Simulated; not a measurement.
Relaxation of cell and atoms of S (P6_3/mmc, 4 atoms in the cell) at several settings

```xyz
4
Lattice="2.8060 0.0000 0.0000 -1.4030 2.4301 0.0000 0.0000 0.0000 9.0283" Properties=species:S:1:pos:R:3 pbc="T T T"
S      0.0000     0.0000     0.0000
S      0.0000     0.0000     4.5141
S      0.0000     1.6200     2.2571
S      1.4030     0.8100     6.7712
```

Base: revPBE, harder PAW files (source: dft) made with PBE. Its settings: basis.ecutwfc = 510 eV; kpoints.mp_grid.grid = 7 7 2; hamiltonian.xc = revpbe; hamiltonian.pseudopotentials = {kind: paw, source: dft}; scf.occupations.method = gaussian; scf.occupations.width = 0.2 eV. Starting volume 15.39 Å³ per atom.

Each line gives the change from the base single point and the result:

- hamiltonian.xc: revpbe → pbesol; relax: default → cell and atoms [DFT, PBEsol, plane waves, harder PAW files (source: dft) made with PBE]: pressure 0.00 GPa; final cell a = b = 3.375 Å, c = 6.673 Å, α = β = 90.00°, γ = 120.00°; final volume per atom 16.46 Å³; relaxation steps 13.
- hamiltonian.dispersion: default → d3bj; relax: default → cell and atoms [DFT, revPBE-D3BJ, plane waves, harder PAW files (source: dft) made with PBE]: pressure 0.00 GPa; final cell a = b = 3.3454 Å, c = 6.6730 Å, α = β = 90.00°, γ = 120.00°; final volume per atom 16.17 Å³; relaxation steps 14.
- relax: default → cell and atoms: pressure -0.02 GPa; final cell a = b = 3.496 Å, c = 6.731 Å, α = β = 90.00°, γ = 120.00°; final volume per atom 17.81 Å³; relaxation steps 14; free energy against the base single point -547.5 meV/atom.

The starting cell was generated: these elements placed on a structure prototype, without a prior relaxation; it is a hypothetical close-packed, metallic form, not sulfur's stable one, which is a molecular crystal of S₈ rings. The relaxations kept the P6_3/mmc symmetry, which holds the atoms on their sites, so only a and c changed and the results need not be true minima. Its lattice was rescaled by a random factor within 2.5 % of one. The program's pressure includes its estimate of the finite-basis (Pulay) stress. For a metal this mesh is coarse (in the starting cell it stands for a supercell whose shortest vector is 18 Å, and for a shorter one once c has shrunk).

Keys are those of the program.
